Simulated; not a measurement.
Zinc-blende ZnO (metastable phase) was calculated with r²SCAN+rVV10 (plane waves, PAW).

Run with plane-wave cutoff 560 eV, 12×12×12 k mesh, Fermi–Dirac smearing 0.01 eV, scalar-relativistic PAW data made under PBE.

A third-order Birch–Murnaghan fit to the energies gives V0 = 11.689 Å³/atom, B0 = 154 GPa, B′ = 4.4.

| V (Å³/atom) | P (GPa) |
|---|---|
| 10.987 | 10.93 |
| 11.221 | 6.89 |
| 11.455 | 3.26 |
| 11.689 | 0.00 |
| 11.922 | -2.92 |
| 12.156 | ___ |
| 12.390 | ___ |

Q: Estimate the withheld pressures from this fit; the answers are the runs' own values.

A: 
- 12.156, P (GPa): -5.55
- 12.390, P (GPa): -7.91

The formula P = (3/2) B0 (x^(7/3) − x^(5/3)) [1 + (3/4)(B′ − 4)(x^(2/3) − 1)] with x = V0/V meets the computed pressures within 0.02 GPa when these rounded values are put in.

Note: the relaxation could not lower the start's symmetry, so the cell can be a saddle point above a distorted one.

Static lattice: no zero-point or thermal effects.
